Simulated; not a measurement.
Base system: CdTe in the rock salt structure (space group Fm-3m, No. 225; relaxed with 0.1 eV smearing).

```xyz
2
Lattice="0.0000 3.0634 3.0634 3.0634 0.0000 3.0634 3.0634 3.0634 0.0000" Properties=species:S:1:pos:R:3 pbc="T T T"
Cd     0.0000     0.0000     0.0000
Te     3.0634     3.0634     3.0634
```

All numbers come from PBE, without spin-orbit coupling.

Before the change:

```
Property   Result
--------  -------
Pressure  0.0 GPa
```

One thing is altered: every lattice vector is shortened by 1.43 %, atoms relaxed at fixed cell.

Q: What does the calculation give for the pressure and energy relative to the base after the change?

A: The pressure goes from zero to 2.2 GPa; the energy goes up by 8.0 meV/atom.

The cells carry an imposed strain or load. Stability against distortions was not tested. All final runs are without spin polarisation. This is not the structure that CdTe has at room temperature and ambient pressure.
